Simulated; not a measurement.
Quartz-high SiO2 (high-temperature phase), treated with RPBE (plane waves, PAW).

Run with plane-wave cutoff 520 eV, scalar-relativistic PAW data made under PBE.

Computed at the level's own relaxed cell.

**Question.** Estimate the volume per atom, lattice parameter a and lattice parameter c that the calculation returns.

**Answer.** 
- volume per atom: 14.26 Å³/atom
- lattice parameter a: 5.137 Å
- lattice parameter c: 5.615 Å

Note: symmetry holds this phase in the static calculation, where it need not be a minimum; held by symmetry at 0 K, a high-temperature phase can be a saddle point; the volume lies 8 % above that of the published cell; the bulk modulus comes from volumes at which shape and atoms were relaxed.

Computed values are for the static lattice.

It cost around 21 core-minutes (rough) of CPU time.

The program is a code for electronic structure.
